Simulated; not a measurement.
Base system: In₂O₃ (space group P-3m1, No. 164; a hypothetical phase, not in the database extracts checked).

```
In2O3
1.0
    3.41911     0.00000     0.00000
   -1.70956     2.96104     0.00000
    0.00000     0.00000     6.09373
In O
2 3
Cartesian
  0.00000   1.97403   4.65422
  1.70956   0.98701   1.43951
  0.00000   1.97403   2.11212
  1.70956   0.98701   3.98161
  0.00000   0.00000   0.00000
```

Computed with PBEsol (PAW, no spin-orbit coupling).

For the base:

| Property | Value |
|---|---|
| Gap between the host's bands | 0.70 eV |
| Gap character | indirect, k = (0, 1/4, 1/4) in the run's primitive reciprocal basis → Γ |

Perturbation: 0.123 holes added to each cell, a density of 2.0×10^21 cm⁻³, with a uniform compensating background at fixed cell and a 300 K Fermi–Dirac width.

Q: What does the calculation give for the Fermi level from band edge after the change?

A: The Fermi level relative to the doped band's edge (positive inside the band; to 0.05 eV) amounts to 0.00 eV.

Q: What happens to the gap between the host's bands?

A: The gap between the host's bands goes up by 0.077 eV, from 0.70 eV to 0.77 eV.

Q: How does this affect the gap character?

A: The gap character remains indirect, k = (0, 1/4, 1/4) in the run's primitive reciprocal basis → Γ.

Carriers are added with a uniform compensating background; total energy and stress of such cells depend on the potential's zero and are not compared; many-body gap narrowing is missing at this level. No phonon test of stability was made. The base started in P3m1 and relaxed to P-3m1 at this level.
